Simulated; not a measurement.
A periodic model of amorphous Si30N44Ti3: The frame is taken from the quench, at a set temperature of 300 K (mean kinetic temperature of the stretch 327 K), run with the CHGNet potential and a short-range wall. N atoms were pushed apart under 1.9 Å during the dynamics, to hinder bonds among them. The volume is set by the preparation, not predicted. It is a model cell: composition and starting density were chosen by hand, and all elements were melted together. The stretch lasted under a few ps.

```xyz
77
Lattice="9.5522 0.0000 0.0000 0.0000 9.5522 0.0000 0.0000 0.0000 9.5522" Properties=species:S:1:pos:R:3 pbc="T T T"
Si     2.4807     4.2496     1.0937
Si     5.3183     7.9338     5.5963
Si     2.4007     6.5821     9.0163
Si     9.4268     4.5886     4.9787
Si     4.0132     3.2104     6.2228
Si     4.7991     5.4368     4.0595
Si     6.3355     1.1343     5.8356
Si     3.5678     0.1944     5.8074
Si     7.2200     3.3939     3.9619
Si     7.2880     6.2682     8.6826
Si     1.8549     4.3044     7.5606
Si     8.0039     3.5646     0.9211
Si     1.9565     5.9868     5.2448
Si     0.0211     6.1969     0.6169
Si     0.3754     2.8172     2.6296
Si     0.7242     0.1149     1.2306
Si     7.6173     8.4687     1.0934
Si     0.9270     2.1886     9.0951
Si     7.5919     9.5327     3.9079
Si     3.5900     0.9506     0.7528
Si     5.8863     1.9851     8.6841
Si     1.0316     2.1167     6.0221
Si     0.0927     7.4140     3.1655
Si     6.8801     5.5913     6.3259
Si     4.9313     8.4731     8.7609
Si     5.1999     3.4517     1.6354
Si     4.5495     4.7643     8.5173
Si     0.6090     8.9157     5.5500
Si     0.0941     7.1014     7.1146
Si     8.5993     0.4688     7.9540
N      3.6664     9.3511     2.0790
N      7.0231     1.2869     7.5550
N      8.2945     5.1344     0.0633
N      6.8109     9.1449     2.4302
N      5.7653     4.0499     3.2494
N      1.9288     3.5098     2.5505
N      6.5800     7.8201     9.3139
N      1.9440     0.9133     0.2046
N      8.0861     6.4225     7.1780
N      9.0939     8.7204     4.1449
N      1.2794     8.2246     2.0430
N      4.3128     6.5820     2.8951
N      0.9432     1.1626     2.6249
N      4.7064     1.6510     5.7189
N      8.7878     9.4018     0.1897
N      4.0805     2.2351     1.9114
N      3.0610     5.5195     7.8776
N      4.8869     3.2334     7.8004
N      1.8616     0.6147     5.4287
N      8.2869     3.5390     2.6610
N      1.8019     3.6752     9.1220
N      0.1849     1.7496     7.6207
N      0.5795     5.8961     4.0009
N      5.9599     5.5767     7.9494
N      6.5960     8.9658     5.2272
N      3.6168     7.6450     9.4823
N      0.4853     2.9466     4.6672
N      4.5117     8.5677     7.0198
N      8.5499     7.0394     1.7711
N      3.5195     4.9231     5.1063
N      6.3497     2.9576     0.4851
N      1.7804     5.8382     1.0420
N      9.2970     8.8417     7.0070
N      4.1038     8.6417     4.6092
N      9.3662     2.5393     0.7435
N      2.4027     2.9142     6.6928
N      1.4002     7.4451     6.0113
N      7.6926     4.4103     5.2942
N      4.2089     4.6018     0.7484
N      7.3210     1.6560     4.4726
N      5.7414     6.3320     5.3041
N      0.7700     5.0333     6.4049
N      4.8288     0.6458     9.1614
N      0.7373     6.7114     8.6647
Ti     2.6332     1.7182     3.1095
Ti     2.9349     7.3235     1.7667
Ti     4.9985     8.4265     2.9919
```

Computed with PBE, scalar-relativistic without spin-orbit coupling (plane waves to 420 eV, PAW). Sampling: the zone centre alone; Fermi-Dirac width 0.02 eV; no spin polarisation.

Question: What static pressure (without the ions' kinetic part) does the frame have on this sampling and cutoff?

Answer: 0.69 GPa

Question: List the forces that the calculation returns.

Answer: 
```json
[
 {"atom": "Si1", "Fx": "0.24", "Fy": "-0.22", "Fz": "-0.53"},
 {"atom": "Si2", "Fx": "-0.56", "Fy": "0.63", "Fz": "2.13"},
 {"atom": "Si3", "Fx": "-0.47", "Fy": "-0.06", "Fz": "-1.65"},
 {"atom": "Si4", "Fx": "0.15", "Fy": "-1.43", "Fz": "0.75"},
 {"atom": "Si5", "Fx": "-0.59", "Fy": "-0.80", "Fz": "1.23"},
 {"atom": "Si6", "Fx": "0.84", "Fy": "-0.30", "Fz": "-0.21"},
 {"atom": "Si7", "Fx": "2.01", "Fy": "-1.85", "Fz": "0.38"},
 {"atom": "Si8", "Fx": "1.19", "Fy": "-0.98", "Fz": "0.74"},
 {"atom": "Si9", "Fx": "-0.40", "Fy": "-1.16", "Fz": "-0.14"},
 {"atom": "Si10", "Fx": "-1.14", "Fy": "0.24", "Fz": "1.12"},
 {"atom": "Si11", "Fx": "0.24", "Fy": "0.35", "Fz": "-0.06"},
 {"atom": "Si12", "Fx": "0.27", "Fy": "0.12", "Fz": "-0.92"},
 {"atom": "Si13", "Fx": "-0.66", "Fy": "-1.98", "Fz": "0.85"},
 {"atom": "Si14", "Fx": "0.41", "Fy": "-0.51", "Fz": "-0.31"},
 {"atom": "Si15", "Fx": "-2.18", "Fy": "-0.63", "Fz": "-0.14"},
 {"atom": "Si16", "Fx": "0.63", "Fy": "0.34", "Fz": "-0.40"},
 {"atom": "Si17", "Fx": "-0.10", "Fy": "-1.14", "Fz": "-1.29"},
 {"atom": "Si18", "Fx": "1.31", "Fy": "0.69", "Fz": "0.30"},
 {"atom": "Si19", "Fx": "-1.14", "Fy": "0.37", "Fz": "0.69"},
 {"atom": "Si20", "Fx": "0.70", "Fy": "-0.48", "Fz": "1.02"},
 {"atom": "Si21", "Fx": "-1.35", "Fy": "-0.09", "Fz": "-1.38"},
 {"atom": "Si22", "Fx": "1.18", "Fy": "-0.42", "Fz": "1.33"},
 {"atom": "Si23", "Fx": "-0.11", "Fy": "-0.41", "Fz": "-2.34"},
 {"atom": "Si24", "Fx": "-0.25", "Fy": "-0.43", "Fz": "0.59"},
 {"atom": "Si25", "Fx": "0.81", "Fy": "0.63", "Fz": "-1.44"},
 {"atom": "Si26", "Fx": "-1.10", "Fy": "1.25", "Fz": "1.04"},
 {"atom": "Si27", "Fx": "0.46", "Fy": "0.37", "Fz": "1.04"},
 {"atom": "Si28", "Fx": "0.90", "Fy": "-0.16", "Fz": "-0.74"},
 {"atom": "Si29", "Fx": "0.13", "Fy": "-0.81", "Fz": "1.18"},
 {"atom": "Si30", "Fx": "-0.52", "Fy": "0.87", "Fz": "1.54"},
 {"atom": "N31", "Fx": "0.53", "Fy": "-0.76", "Fz": "0.15"},
 {"atom": "N32", "Fx": "-0.24", "Fy": "-0.62", "Fz": "-0.77"},
 {"atom": "N33", "Fx": "-0.39", "Fy": "-0.68", "Fz": "0.65"},
 {"atom": "N34", "Fx": "0.45", "Fy": "-0.13", "Fz": "0.01"},
 {"atom": "N35", "Fx": "-1.38", "Fy": "0.84", "Fz": "0.31"},
 {"atom": "N36", "Fx": "1.01", "Fy": "0.76", "Fz": "-1.01"},
 {"atom": "N37", "Fx": "-0.04", "Fy": "0.00", "Fz": "0.81"},
 {"atom": "N38", "Fx": "-0.28", "Fy": "-0.37", "Fz": "-0.47"},
 {"atom": "N39", "Fx": "0.25", "Fy": "0.67", "Fz": "-0.97"},
 {"atom": "N40", "Fx": "0.98", "Fy": "-0.21", "Fz": "0.82"},
 {"atom": "N41", "Fx": "-0.40", "Fy": "-1.17", "Fz": "0.96"},
 {"atom": "N42", "Fx": "-0.25", "Fy": "0.56", "Fz": "-0.49"},
 {"atom": "N43", "Fx": "-0.72", "Fy": "-0.78", "Fz": "0.47"},
 {"atom": "N44", "Fx": "-2.47", "Fy": "0.36", "Fz": "-0.65"},
 {"atom": "N45", "Fx": "0.71", "Fy": "0.56", "Fz": "0.01"},
 {"atom": "N46", "Fx": "-1.01", "Fy": "-1.76", "Fz": "-0.95"},
 {"atom": "N47", "Fx": "1.24", "Fy": "-0.72", "Fz": "-0.39"},
 {"atom": "N48", "Fx": "-0.65", "Fy": "-0.13", "Fz": "-1.23"},
 {"atom": "N49", "Fx": "0.27", "Fy": "0.34", "Fz": "0.13"},
 {"atom": "N50", "Fx": "1.21", "Fy": "0.33", "Fz": "-0.33"},
 {"atom": "N51", "Fx": "-0.40", "Fy": "-1.22", "Fz": "0.27"},
 {"atom": "N52", "Fx": "0.50", "Fy": "1.01", "Fz": "-1.41"},
 {"atom": "N53", "Fx": "0.70", "Fy": "0.80", "Fz": "-0.45"},
 {"atom": "N54", "Fx": "-0.69", "Fy": "-0.74", "Fz": "-1.00"},
 {"atom": "N55", "Fx": "0.73", "Fy": "1.97", "Fz": "0.56"},
 {"atom": "N56", "Fx": "-0.66", "Fy": "-0.09", "Fz": "1.06"},
 {"atom": "N57", "Fx": "-1.13", "Fy": "0.85", "Fz": "-1.24"},
 {"atom": "N58", "Fx": "0.13", "Fy": "0.28", "Fz": "0.19"},
 {"atom": "N59", "Fx": "0.55", "Fy": "1.16", "Fz": "0.96"},
 {"atom": "N60", "Fx": "-0.91", "Fy": "-0.68", "Fz": "-0.14"},
 {"atom": "N61", "Fx": "2.95", "Fy": "0.09", "Fz": "0.58"},
 {"atom": "N62", "Fx": "-0.31", "Fy": "-0.03", "Fz": "0.50"},
 {"atom": "N63", "Fx": "-0.73", "Fy": "-0.31", "Fz": "-0.57"},
 {"atom": "N64", "Fx": "-1.53", "Fy": "0.24", "Fz": "0.15"},
 {"atom": "N65", "Fx": "-1.25", "Fy": "0.62", "Fz": "1.08"},
 {"atom": "N66", "Fx": "0.46", "Fy": "0.07", "Fz": "-0.35"},
 {"atom": "N67", "Fx": "1.30", "Fy": "0.35", "Fz": "-1.18"},
 {"atom": "N68", "Fx": "0.30", "Fy": "0.44", "Fz": "0.25"},
 {"atom": "N69", "Fx": "-0.23", "Fy": "-0.10", "Fz": "-0.71"},
 {"atom": "N70", "Fx": "-0.53", "Fy": "1.20", "Fz": "0.37"},
 {"atom": "N71", "Fx": "0.35", "Fy": "-0.74", "Fz": "-1.44"},
 {"atom": "N72", "Fx": "1.01", "Fy": "0.78", "Fz": "0.05"},
 {"atom": "N73", "Fx": "0.40", "Fy": "0.48", "Fz": "0.28"},
 {"atom": "N74", "Fx": "-0.46", "Fy": "1.58", "Fz": "-0.38"},
 {"atom": "Ti75", "Fx": "0.10", "Fy": "0.48", "Fz": "0.86"},
 {"atom": "Ti76", "Fx": "-0.22", "Fy": "0.95", "Fz": "0.66"},
 {"atom": "Ti77", "Fx": "-0.12", "Fy": "1.49", "Fz": "-0.36"}
]
```
(forces in eV/Å)
